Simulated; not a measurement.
Consider HgTe in the zinc blende structure (space group F-43m, No. 216; a = 6.651 Å). Axes: x, y, z lie along the cube axes.

The values are results of PBE/PAW, spin-orbit coupling left out, not measurements.

For the base:

* **Shortest interatomic distance**: 2.880 Å
* **Pressure**: 0.0 GPa

It is then changed as follows: tensor shear ε_xy = +2.00 % (engineering shear γ = 0.0400); the atoms relax in the strained cell.

### Question
What does the calculation give for the largest internal atomic displacement after the change?

### Answer
The largest internal atomic displacement comes out as 0.026 Å.

### Question
What does the calculation give for the energy relative to the base after the change?

### Answer
The energy grows by 3.5 meV/atom.

### Question
Estimate the effect on the valley order.

### Answer
The valley order (the lowest conduction-band minima on the path, energy above the VBM, named in the base's zone) is Γ 0.01 eV; L along [1-1-1] 0.50 eV; L along [111] 0.78 eV.

### Question
Predict the new shortest interatomic distance.

### Answer
The shortest interatomic distance shrinks by 0.008 Å to 2.872 Å.

### Question
Estimate the effect on the pressure.

### Answer
The pressure (mean of the normal stresses, compression positive) remains 0.0 GPa.

With Hg and Te present, leaving out spin-orbit coupling can change the band edges. Stability against distortions was not tested. The final runs are not spin-polarised.
